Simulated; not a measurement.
Reference: Ca3PN (Pm-3m), PBEsol, rigid bands (plane waves, PAW, scalar-relativistic); axes and stresses refer to this cell.

```xyz
5
Lattice="4.6624 0.0000 0.0000 0.0000 4.6624 0.0000 0.0000 0.0000 4.6624" Properties=species:S:1:pos:R:3 pbc="T T T"
Ca     2.3312     0.0000     2.3312
Ca     0.0000     2.3312     2.3312
Ca     2.3312     2.3312     0.0000
P      0.0000     0.0000     0.0000
N      2.3312     2.3312     2.3312
```

- band gap = 0.70 eV
- Seebeck coefficient, p-type 1e19 cm⁻³ = 252 μV/K
- hole conductivity mass = 0.38 mₑ

Problem. Change: functional r2SCAN on the same cell. What happens to band gap, Seebeck coefficient, p-type 1e19 cm⁻³, hole conductivity mass?

Solution. band gap increases to 1.10 eV; Seebeck coefficient, p-type 1e19 cm⁻³ rises to 272 μV/K; hole conductivity mass rises to 0.44 mₑ.

Masses are for dilute carriers at 300 K, harmonic means over directions unless an axis is named. Seebeck coefficients are for the stated density at 300 K, with one relaxation time for all states and whether or not that doping can be reached. Spin-orbit coupling is left out unless a row names it. 

Formula and space group known from diffraction (Crystallography Open Database), not checked to be the room-temperature form: Ca3PN (Pm-3m).
